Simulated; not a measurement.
The reference is MgO in the rock salt structure (space group Fm-3m, No. 225; a = 4.254 Å). Axes: x, y, z lie along the cube axes.

All numbers come from Kohn–Sham DFT with the PBE functional, run with PAW and 420 eV plane waves, no spin-orbit coupling.

Strains are applied to the cell and any free atomic positions relax; under biaxial strain the out-of-plane vector relaxes too.

One change was made to it. Results:

```
quantity                          base    after
-----------------------------  -------  -------
band gap                       4.46 eV  4.19 eV
shortest interatomic distance  2.127 Å  2.100 Å
```

Which of these changes matches the shifts?
(A) biaxial strain −1.50 %, plane normal [001], relaxed out of plane
(B) biaxial strain +2.00 %, plane normal [001], relaxed out of plane
(C) biaxial strain +1.00 %, plane normal [001], relaxed out of plane
(D) biaxial strain +3.00 %, plane normal [001], relaxed out of plane
(E) biaxial strain −2.50 %, plane normal [001], relaxed out of plane

B, biaxial strain +2.00 %, plane normal [001], relaxed out of plane. For comparison, the band gap in the other runs: biaxial strain +3.00 %, plane normal [001], relaxed out of plane gives 4.05 eV; biaxial strain −1.50 %, plane normal [001], relaxed out of plane gives 4.61 eV; biaxial strain +1.00 %, plane normal [001], relaxed out of plane gives 4.32 eV; biaxial strain −2.50 %, plane normal [001], relaxed out of plane gives 4.71 eV.

Stability against distortions was not tested.
